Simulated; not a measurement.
```xyz
48
Lattice="6.3799 0.0000 5.9558 -0.0001 -6.3798 -5.9557 -0.0001 6.3798 -5.9557" Properties=species:S:1:pos:R:3 pbc="T T T"
Ti    -0.0001     0.0000    -5.9557
Zr     3.1899    -3.1899    -2.9778
Ti     0.0000     0.0000     0.0000
Ti     3.1899     3.1899    -2.9778
Ti     0.0192     3.1899    -4.4712
Ti     3.1899     0.0192    -1.4845
Ti    -0.0193    -3.1899    -4.4712
Ti     3.1898    -0.0192    -7.4402
Si     3.1898     0.0616    -4.4799
Si     0.0615    -3.1899    -7.4315
Si     3.1899    -0.0616     1.4758
Si    -0.0617     3.1899    -7.4315
Si     0.0000     0.0000    -2.9779
Si     3.1899    -3.1899     0.0119
Si    -0.0001     0.0000    -8.9336
Si     3.1899     3.1899    -0.0118
O      3.1898     1.9635    -7.0292
O      0.0093    -1.2138   -10.0347
O      3.1899     1.9599    -1.0837
O     -0.0094    -1.2139    -4.0790
O      4.4070     0.0133    -5.5712
O      1.2777     3.1899    -2.5613
O      4.4071    -0.0133     0.3845
O      1.1137    -3.1899    -2.6024
O      6.3892     1.2138     1.8768
O      3.1899    -1.9635    -1.0735
O      6.3704     1.2139    -4.0789
O      3.1898    -1.9599    -7.0394
O      1.9727     0.0133    -5.5713
O      5.2661    -3.1899    -2.6024
O      1.9728    -0.0133     0.3844
O      5.1020     3.1899    -2.5613
O      3.1898     1.2777    -3.3944
O      0.0132    -1.9727    -6.3401
O      3.1898    -5.2661    -3.3532
O     -0.0133     4.4070    -6.3401
O      1.2138     0.0093    -1.8767
O      4.4199    -3.1899     1.0838
O      1.2137    -0.0093    -7.8324
O      4.4163     3.1899     1.0736
O      3.1898    -1.1137    -3.3532
O      0.0132    -4.4070    -6.3401
O      3.1898     5.1020    -3.3944
O     -0.0133     1.9727    -6.3401
O      1.9598     3.1899    -4.8720
O      5.1659     0.0093    -1.8767
O      1.9634    -3.1899    -4.8821
O      5.1660    -0.0093     4.0790
```

Calculation: PBE (plane waves to 420 eV, PAW). No spin–orbit coupling; the runs are not spin-polarised; PBE gaps are too small against experiment. Its k-point mesh 4×3×3, Fermi–Dirac width 0.01 eV.

**Question.** Give the composition and order of this alloy cell, and its volume, bond lengths and gap.

**Answer.** A 48-atom cell of (Zr,Ti)SiO4 started in the zircon structure, site fractions Zr 0.125, Ti 0.875, short-range order -0.14 in the first shell of the mixed sites (0 is random, a negative value favours unlike neighbours), space group I-42m at the end, an ordered arrangement that its symmetry holds.
volume per atom: 10.10 Å³
O–Ti bonds: 2.120 Å on average, from 1.957 to 2.287 (56)
O–Si bonds: 1.635 Å on average, from 1.628 to 1.639 (32)
Si–Ti bonds: 2.977 Å on average, from 2.961 to 2.996 (14)
O–Zr bonds: 2.187 Å on average, from 2.110 to 2.265 (8)
PBE gap over the mesh and listed points off it: 2.63 eV
